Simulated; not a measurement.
## TiAu (Pm-3m, No. 221; start mp-11259)

These are PBEsol (plane waves, PAW) values and carry that method's errors.

Settings: plane-wave cutoff 500 eV, 16×16×16 k mesh, Fermi–Dirac smearing 0.1 eV, spin-polarised start, scalar-relativistic PAW data made under PBE.

Cell (relaxed at this level):

```cif
data_AuTi
_chemical_formula_sum 'Ti1 Au1'
_space_group_name_H-M_alt 'P 1'
_space_group_IT_number 1
_cell_length_a 3.22118
_cell_length_b 3.22118
_cell_length_c 3.22118
_cell_angle_alpha 90.000
_cell_angle_beta 90.000
_cell_angle_gamma 90.000
loop_
_space_group_symop_operation_xyz
  'x, y, z'
loop_
_atom_site_label
_atom_site_type_symbol
_atom_site_fract_x
_atom_site_fract_y
_atom_site_fract_z
_atom_site_occupancy
Ti1 Ti 0.50000 0.50000 0.50000 1
Au1 Au 0.00000 0.00000 0.00000 1
```

```yaml
magnetic moment (largest site, within a sphere): 0.33 μB
band_gap: none
```

Note: the magnetic order was assumed, not searched for or taken from measurement; the relaxation could not lower the start's symmetry, so the cell can be a saddle point above a distorted one.

Moments are spin moments.

Spin–orbit coupling is not included; it can shift volumes and moduli of such heavy elements.

A start named mp-… is a Materials Project structure, which can be a computed phase never made.
